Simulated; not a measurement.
A self-consistent single point of CaHg (P4mm, 2 atoms in the cell) with the unnamed code.

Level of theory: PBEsol, default PAW files made with PBE (plane waves; the unnamed code).

The change in words: lattice scaled by 0.98; kpoints.mp_grid.grid: 9 9 9 → 7 7 7. Reference geometry:
```xyz
2
Lattice="3.7734 0.0000 0.0000 0.0000 3.7734 0.0000 0.0000 0.0000 3.7734" Properties=species:S:1:pos:R:3 pbc="T T T"
Ca     0.0000     0.0000     0.0500
Hg     1.8867     1.8867     1.8867
```

Reference input (self-consistent single point, DFT, PBEsol, plane waves, default PAW files made with PBE): basis.ecutwfc = 30.9 Ry; kpoints.mp_grid.grid = 9 9 9; hamiltonian.xc = pbesol; hamiltonian.pseudopotentials = {kind: paw} (the program's default PAW files); scf.occupations.method = gaussian; scf.occupations.width = 0.0073 Ry. This run's input differs from it in these lines:

Unnamed-code input:
```diff
@@ -3,5 +3,5 @@
   lattice:
-    - [3.77342300, 0.00000000, 0.00000000]
-    - [0.00000000, 3.77342300, 0.00000000]
-    - [0.00000000, 0.00000000, 3.77342300]
+    - [3.69795500, 0.00000000, 0.00000000]
+    - [0.00000000, 3.69795500, 0.00000000]
+    - [0.00000000, 0.00000000, 3.69795500]
   atoms:
@@ -12,3 +12,3 @@
 kpoints:
-  mp_grid: { grid: [9, 9, 9] }
+  mp_grid: { grid: [7, 7, 7] }
 hamiltonian:
```

Output, abridged:

```
SCF iter   1: F=—  HF=-15462.980561 eV  |F-HF|=—  |Δ(HF+E_count)|=         —  Δρ=3.51e-3  dr2=7.55e-3  ethr=1.77e-3  ⟨swp⟩=5.8  Hψ=3767  notcnv=0
all-band conjugate gradients solve this SCF's bands
preconditioner: auto → Kerker (q_TF=auto, 2.501 Å⁻¹)
SCF iter   2: F=—  HF=-15462.978981 eV  |F-HF|=—  |Δ(HF+E_count)|=   1.58e-3  Δρ=1.82e-3  dr2=2.26e-3  ethr=2.52e-5  ⟨swp⟩=2.4  Hψ=1488  notcnv=0
SCF iter   3: F=—  HF=-15462.978073 eV  |F-HF|=—  |Δ(HF+E_count)|=   9.08e-4  Δρ=5.02e-4  dr2=1.27e-4  ethr=7.54e-6  ⟨swp⟩=2.1  Hψ=1157  notcnv=0
SCF iter   4: F=—  HF=-15462.978052 eV  |F-HF|=—  |Δ(HF+E_count)|=   2.07e-5  Δρ=1.82e-4  dr2=1.81e-5  ethr=4.24e-7  ⟨swp⟩=2.0  Hψ=1309  notcnv=0
SCF iter   5: F=—  HF=-15462.978040 eV  |F-HF|=—  |Δ(HF+E_count)|=   1.24e-5  Δρ=4.03e-5  dr2=8.34e-7  ethr=6.03e-8  ⟨swp⟩=2.5  Hψ=1268  notcnv=0
SCF iter   6: F=-15462.978040 eV  HF=-15462.978040 eV  |F-HF|=2.39e-9  |Δ(HF+E_count)|=   1.19e-7  Δρ=9.10e-6  dr2=4.12e-8  ethr=3.33e-10  ⟨swp⟩=5.7  Hψ=3337  notcnv=0
SCF 1 converged in 6 iterations: F = -15462.978040 eV  dr2 = 4.12e-8
Free energy (F): -15462.978040 eV
Internal energy: -15462.974029 eV  (E = F + TS)
E sigma→0 (E₀):  -15462.976035 eV
Entropy (-TS):   -0.004011 eV (-2.006 meV/atom)
Fermi energy:    11.414041 eV
--- Forces (eV/Å), atoms counted from 1 ---
  atom   1  Ca     0.00000000     0.00000000    -0.11138312
  atom   2  Hg    -0.00000000     0.00000000     0.11137731
--- Stress (GPa, compression-positive) ---
        0.888900       0.000000      -0.000000
        0.000000       0.888900       0.000000
       -0.000000       0.000000       0.859598
  P = ⅓ Tr σ = 0.8791 GPa (8.791 kbar)
  The stress holds the Pulay correction. Without it, at fixed plane waves, as pw.x and ABINIT print it: P = 0.8584 GPa
```

The run converged in 6 iterations. Against the reference run the free energy falls by 5.0 meV/atom, the pressure goes from -1.62 to 0.88 GPa and the largest force goes from 0.091 to 0.111 eV/Å.

The starting cell comes from a database of computed structures (which also holds hypothetical and non-ambient phases and stackings), without a prior relaxation at this level. Its lattice was rescaled by up to half a per cent. One atom was moved a little off its site on purpose. For this run, on top of that: lattice scaled by 0.98. The unnamed code's pressure includes its estimate of the finite-basis (Pulay) stress.
